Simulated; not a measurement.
rock salt NaI: three-phonon plus isotope scattering at 300 K, which omits the four-phonon, boundary and defect scattering of a real crystal, from the program (plane waves, PAW) with several functionals, beside measured values. Phonon and k meshes: LDA 6×6×6 / 6×6×6; PBEsol 6×6×6 / 6×6×6; PBE 6×6×6 / 6×6×6; r2SCAN 6×6×6 / 6×6×6. Spin-orbit coupling is not included. Unless called populations, κ holds the coherence term between modes besides the Boltzmann populations. Scattering mesh 13×13×13. Misses against the measured value stand in brackets.

```csv
quantity,LDA,PBEsol,PBE,r2SCAN,measured
lattice thermal conductivity (W/(m K)),4.16 (+131 %),2.42 (+34 %),1.57 (-13 %),2.20 (+22 %),1.80
```

The conductivities were computed at the static volumes, without thermal expansion, which would lower them at 300 K by an amount that can matter beside these misses: LDA 30.65, PBEsol 32.81, r2SCAN 33.71, PBE 34.79 Å³/atom. The lattice thermal conductivity falls as the volume grows, in this order; PBE lies closest to the measured value, and PBE is low by 13 %.

These misses hold whatever the vibrational approximation and the meshes add; that part was not separated from the functional's.

Measured values: Cormac Toher, Corey Oses, Jose J. Plata et al., Physical Review Materials (2017), arXiv:1611.05714.

The PAW data sets were generated under PBE and serve the other functionals too.

The program is a first-principles code.
